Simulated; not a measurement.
Results of r²SCAN (plane waves, PAW) for Ca(OH)₂ (P-3m1, No. 164).

Run with plane-wave cutoff 560 eV, 12×12×8 k mesh (along the axes of the cell as run), Fermi–Dirac smearing 0.01 eV, scalar-relativistic PAW data made under PBE.

Energies at three volumes about the minimum:

```json
[
 {"V (Å³/atom)": "10.546", "E − E_lowest (meV/atom)": "0.47"},
 {"V (Å³/atom)": "10.762", "E − E_lowest (meV/atom)": "0.00"},
 {"V (Å³/atom)": "10.977", "E − E_lowest (meV/atom)": "0.43"}
]
```

### Question
Fit a parabola by hand: where is the minimum, and what is the bulk modulus?

### Answer
Slopes: (0.00 − 0.47)/(10.762 − 10.546) = -2.176 and (0.43 − 0.00)/(10.977 − 10.762) = 2.000 meV/Å³. Curvature E″ = 2 × (2.000 − (-2.176))/(10.977 − 10.546) = 19.378 meV/Å⁶. From the middle of the first interval, the slope vanishes at V0 = 10.6540 − (-2.176)/19.378 = 10.766 Å³/atom. B = V0 E″ = 10.766 × 19.378 meV/Å³ × 0.1602 GPa per meV/Å³ = 33.4 GPa. The full Birch–Murnaghan fit to all volumes gives V0 = 10.760 Å³/atom and B0 = 33.3 GPa.

Shape and atoms are relaxed at each volume.

Note: the relaxation could not lower the start's symmetry, so the cell can be a saddle point above a distorted one.

The program is a quantum-chemistry and plane-wave code.
